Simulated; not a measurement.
Starting structure for Nb on a Al site (surface) in a 2x2 cell of the 1x1 (10-10) surface of wurtzite AlN (cut with top plane Al + N).

Host crystal: wurtzite AlN, with a band gap (PBE, scalar-relativistic without spin-orbit coupling).

```yaml
crystal:
  lattice:
    - [6.26051, 0.00000, 0.00000]
    - [0.00000, 10.03632, 0.00000]
    - [0.00000, 0.00000, 28.50000]
  atoms:
    - { symbol: Al, position: [0.25000, 0.51120, 0.35083] }
    - { symbol: Al, position: [0.25000, 0.01120, 0.35083] }
    - { symbol: Al, position: [0.75000, 0.51120, 0.35083] }
    - { symbol: Al, position: [0.75000, 0.01120, 0.35083] }
    - { symbol: N, position: [0.25000, 0.18657, 0.34316] }
    - { symbol: N, position: [0.25000, 0.68657, 0.34316] }
    - { symbol: N, position: [0.75000, 0.18657, 0.34316] }
    - { symbol: N, position: [0.75000, 0.68657, 0.34316] }
    - { symbol: Al, position: [0.00000, 0.24494, 0.37024] }
    - { symbol: Al, position: [0.00000, 0.74494, 0.37024] }
    - { symbol: Al, position: [0.50000, 0.24494, 0.37024] }
    - { symbol: Al, position: [0.50000, 0.74494, 0.37024] }
    - { symbol: N, position: [0.00000, 0.43572, 0.37292] }
    - { symbol: N, position: [0.00000, 0.93572, 0.37292] }
    - { symbol: N, position: [0.50000, 0.43572, 0.37292] }
    - { symbol: N, position: [0.50000, 0.93572, 0.37292] }
    - { symbol: Al, position: [0.00000, 0.49925, 0.43815] }
    - { symbol: Al, position: [0.00000, 0.99925, 0.43815] }
    - { symbol: Al, position: [0.50000, 0.49925, 0.43815] }
    - { symbol: Al, position: [0.50000, 0.99925, 0.43815] }
    - { symbol: N, position: [0.00000, 0.18878, 0.43675] }
    - { symbol: N, position: [0.00000, 0.68878, 0.43675] }
    - { symbol: N, position: [0.50000, 0.18878, 0.43675] }
    - { symbol: N, position: [0.50000, 0.68878, 0.43675] }
    - { symbol: Al, position: [0.25000, 0.24720, 0.46754] }
    - { symbol: Al, position: [0.25000, 0.74720, 0.46754] }
    - { symbol: Al, position: [0.75000, 0.24720, 0.46754] }
    - { symbol: Al, position: [0.75000, 0.74720, 0.46754] }
    - { symbol: N, position: [0.25000, 0.43834, 0.46832] }
    - { symbol: N, position: [0.25000, 0.93834, 0.46832] }
    - { symbol: N, position: [0.75000, 0.43834, 0.46832] }
    - { symbol: N, position: [0.75000, 0.93834, 0.46832] }
    - { symbol: Al, position: [0.25000, 0.49720, 0.53246] }
    - { symbol: Al, position: [0.25000, 0.99720, 0.53246] }
    - { symbol: Al, position: [0.75000, 0.49720, 0.53246] }
    - { symbol: Al, position: [0.75000, 0.99720, 0.53246] }
    - { symbol: N, position: [0.25000, 0.18834, 0.53168] }
    - { symbol: N, position: [0.25000, 0.68834, 0.53168] }
    - { symbol: N, position: [0.75000, 0.18834, 0.53168] }
    - { symbol: N, position: [0.75000, 0.68834, 0.53168] }
    - { symbol: Al, position: [0.00000, 0.24925, 0.56185] }
    - { symbol: Al, position: [0.00000, 0.74925, 0.56185] }
    - { symbol: Al, position: [0.50000, 0.24925, 0.56185] }
    - { symbol: Al, position: [0.50000, 0.74925, 0.56185] }
    - { symbol: N, position: [0.00000, 0.43878, 0.56325] }
    - { symbol: N, position: [0.00000, 0.93878, 0.56325] }
    - { symbol: N, position: [0.50000, 0.43878, 0.56325] }
    - { symbol: N, position: [0.50000, 0.93878, 0.56325] }
    - { symbol: Al, position: [0.00000, 0.49494, 0.62976] }
    - { symbol: Al, position: [0.00000, 0.99494, 0.62976] }
    - { symbol: Al, position: [0.50000, 0.49494, 0.62976] }
    - { symbol: Al, position: [0.50000, 0.99494, 0.62976] }
    - { symbol: N, position: [0.00000, 0.18572, 0.62708] }
    - { symbol: N, position: [0.00000, 0.68572, 0.62708] }
    - { symbol: N, position: [0.50000, 0.18572, 0.62708] }
    - { symbol: N, position: [0.50000, 0.68572, 0.62708] }
    - { symbol: Nb, position: [0.25000, 0.26120, 0.64917] }
    - { symbol: Al, position: [0.25000, 0.76120, 0.64917] }
    - { symbol: Al, position: [0.75000, 0.26120, 0.64917] }
    - { symbol: Al, position: [0.75000, 0.76120, 0.64917] }
    - { symbol: N, position: [0.25000, 0.43657, 0.65684] }
    - { symbol: N, position: [0.25000, 0.93657, 0.65684] }
    - { symbol: N, position: [0.75000, 0.43657, 0.65684] }
    - { symbol: N, position: [0.75000, 0.93657, 0.65684] }
```

These are PBE (plane waves to 420 eV, PAW) values and carry that method's errors.

Slab: 64 atoms, 8.9 Å thick at the start (thin: gaps and levels are the slab's own); k 3x2x1, smearing 0.01 eV, dipole-corrected; 16 atoms held, the rest relaxed; symmetry of the start imposed; spin-polarised, no spin-orbit, no U. Held atoms (counted from 1): 1, 2, 3, 4, 5, 6, 7, 8, 9, 10, 11, 12, 13, 14, 15, 16.

**Question.** Which atoms move most when this structure relaxes, how far, and what energy is gained?

**Answer.** the energy falls by 1.25 eV. The run ends with a moment of 0.0 μB a cell. Moves over a fifth of the largest (Å, atoms counted from 1):

| atom | Δx | Δy | Δz |
|---|---|---|---|
| Al59 | 0.00 | 0.00 | 0.35 |
| Nb57 | 0.00 | -0.20 | 0.25 |
| N53 | -0.11 | -0.02 | 0.04 |
| N55 | 0.11 | -0.02 | 0.04 |
| N61 | 0.00 | -0.10 | -0.07 |
| Al60 | 0.00 | -0.10 | 0.01 |
| N64 | 0.00 | -0.10 | 0.00 |
| N62 | 0.00 | 0.07 | -0.04 |

Path of the relaxation:

| step | E − E_final (eV) |
|---|---|
| 1 | 1.254 |
| 2 | 0.201 |
| 3 | 0.063 |
| 4 | 0.018 |
| 5 | 0.003 |
| 6 | 0.001 |
| 8 | 0.000 |
